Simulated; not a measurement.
Results of r²SCAN+rVV10 (plane waves, PAW) for 1T (CdI2-type) VI2.

Settings: plane-wave cutoff 560 eV, 12×12×6 k mesh (along the axes of the cell as run), Fermi–Dirac smearing 0.01 eV, spin-polarised start, scalar-relativistic PAW data made under PBE.

The cell is scaled about its equilibrium volume:

Shape and atoms are relaxed at each volume.

| V (Å³/atom) | P (GPa) | direct gap at Γ (eV) | smallest gap on the k mesh (eV) | c (Å) |
|---|---|---|---|---|
| 30.925 | 0.94 | 2.832 | 1.912 | 6.525 |
| 31.569 | 0.42 | 2.828 | 1.931 | 6.611 |
| 32.214 | 0.00 | 2.823 | 1.950 | 6.697 |
| 32.858 | -0.34 | 2.820 | 1.968 | 6.789 |
| 33.502 | -0.59 | 2.818 | 1.985 | 6.889 |

The fundamental gap (1.94 eV at the equilibrium volume, with added k points) lies elsewhere than Γ–Γ.

Note: the magnetic order is ferromagnetic (one V atom per cell), which was assumed, not searched for or taken from measurement (real VI2 orders antiferromagnetically at low temperature); the relaxation could not lower the start's symmetry, so the cell can be a saddle point above a distorted one; the bulk modulus comes from volumes at which shape and atoms were relaxed.

Spin–orbit coupling is not included; with these elements it can move the gap by several tenths of an eV or more.
